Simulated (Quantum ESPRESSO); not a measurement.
A working Quantum ESPRESSO input for NaCu2O3 (Cmmm, 6 atoms in the cell) (DFT, LDA (PZ), plane waves, GBRV 1.5 ultrasoft (LDA) pseudopotentials):

```fortran
&CONTROL
    calculation = 'scf'
    prefix = 'scf'
    outdir = './tmp'
    pseudo_dir = './'
    tprnfor = .true.
    tstress = .true.
/
&SYSTEM
    ibrav = 0
    nat = 6
    ntyp = 3
    ecutwfc = 50
    ecutrho = 400
    occupations = 'smearing'
    smearing = 'gaussian'
    degauss = 0.019992
/
&ELECTRONS
    conv_thr = 1e-10
    mixing_beta = 0.5
/
ATOMIC_SPECIES
Na    22.9898  na_lda_v1.5.uspp.F.UPF
Cu    63.5460  cu_lda_v1.2.uspp.F.UPF
O     15.9990  o_lda_v1.2.uspp.F.UPF
ATOMIC_POSITIONS {crystal}
Na    0.00000000    0.00000000    0.50000000
Cu    0.65784000    0.34216000    0.00000000
Cu    0.34216000    0.65784000    0.00000000
O     0.82065000    0.17935000    0.00000000
O     0.17935000    0.82065000    0.00000000
O     0.50000000    0.50000000    0.00000000
K_POINTS {automatic}
5 5 5  1 1 1
CELL_PARAMETERS {angstrom}
   1.87536000    -5.80717500     0.00000000
   1.87536000     5.80717500     0.00000000
   0.00000000     0.00000000     3.44924000
```

The run converged in 14 iterations: free energy E − TS -13592.0509 eV; Fermi level (on the code's own zero) 6.16 eV; pressure -9.39 GPa; largest force (vector length) 0.449 eV/Å. Each of these slips is then made, one at a time:

(1) `conv_thr` moved from `&ELECTRONS` into `&SYSTEM`:
```diff
+    conv_thr = 1e-10
-    conv_thr = 1e-10
```

(2)
```diff
-    ecutrho = 400
+    ecutrho = 50
```

Q: What happens in each case?

A: 
(1) A keyword in the wrong namelist. The program stopped before any SCF iteration.
```
Error in routine  read_namelists (1):
bad line in namelist &system: "    conv_thr = 1e-10" (error could be in the previous line)
```

(2) A density cutoff or grid that is too coarse. The program stopped before any SCF iteration.
```
Error in routine set_cutoff (1):
ecutrho <= ecutwfc?!?
```

The starting cell comes from a database of computed structures (which also holds hypothetical and non-ambient phases and stackings), without a prior relaxation at this level. Spin polarisation is off; with an odd number of electrons in the cell that forces a metal, and a magnetic state may lie lower. In the base run, with a pressure of about -9 GPa the cell is away from its equilibrium volume at this level. Without a gap this mesh is coarse (it stands for a supercell whose shortest vector is 17 Å).

Left out of this page: 3 runs of the series outside the window shown, repeating another row's setting, or not comparable.
